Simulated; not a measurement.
The parent structure is GeO$_{2}$ in the rutile structure (space group P4_2/mnm, No. 136; a = 4.412 Å, c = 2.871 Å). Axes: x, y, z lie along a, b, c of the conventional cell.

The values are results of r2SCAN, spin-orbit coupling left out, earlier PAW set, not measurements.

Before the change:

| Property | Value |
|---|---|
| Band gap | 2.49 eV |
| Hole mass | 1.7 mₑ along c, 1.1 mₑ across (at Γ) |

One thing is altered: the cell is stretched by 2.49 % along x with no lateral relaxation; the atoms relax in the strained cell.

Task: What happens to the energy relative to the base?

Result: The energy increases by 5.6 meV/atom.

Task: How does this affect the band gap?

Result: The band gap decreases by 0.24 eV, from 2.49 eV to 2.25 eV.

Task: Estimate the effect on the stress.

Result: The stress (xx, yy, zz, yz, xz, xy; compression positive) comes out as (-7.62, -3.97, -4.28, 0.00, 0.00, 0.00) GPa.

Task: Estimate the effect on the largest internal atomic displacement.

Result: The largest internal atomic displacement is 0.029 Å.

Task: Estimate the effect on the hole mass.

Result: The hole mass goes from 1.7 mₑ along c, 1.1 mₑ across (at Γ) to 0.97 mₑ along x, 1.6 mₑ along y, 2.0 mₑ along z (at Γ).

Effective masses come from finite differences of ±0.01 Å⁻¹. Stability against distortions was not tested.
